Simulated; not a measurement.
**C: element substitutions**

Base system: C in the diamond structure (space group Fd-3m, No. 227).

C has the cubic space group Fd-3m, origin choice 1 (No. 227), the diamond structure, Pearson symbol cF8. Conventional cell: a = b = c = 3.5537 Å, α = β = γ = 90.00°. C on 8a is surrounded by 4 C at 1.539 Å (tetrahedral). (Neighbours: up to the widest gap in distance over summed covalent radii, below 1.35, at either atom.)
(The calculation used a cell of 2 atoms; values per cell refer to that cell.)

Each row replaces one element on all its sites; cell and atoms are relaxed.

Levels (PAW, earlier PAW set): PBEsol (420 eV, no spin-orbit coupling); r2SCAN (500 eV, spin-orbit coupling left out); PBEsol+SOC (420 eV, for Pt 600 eV, with spin-orbit coupling).

Band gaps by level, all at the geometries relaxed with PBEsol:

| case | PBEsol | r2SCAN | PBEsol+SOC |
|---|---|---|---|
| base | 4.04 eV | 4.38 eV | 4.03 eV |
| C → Pt | zero | zero | zero |
| C → P | zero | zero | zero |

Single points use the geometry relaxed with PBEsol. Differences between runs with and without spin-orbit coupling are approximate. Stability against distortions was not tested. As relaxed here, Pt and P are hypothetical phases, not in the database extracts checked. The runs without spin-orbit coupling are not spin-polarised. Pt lies near a magnetic instability that expansion can trigger; it was not tested. Pt has a high density of states at the Fermi level and may be magnetic at this level.
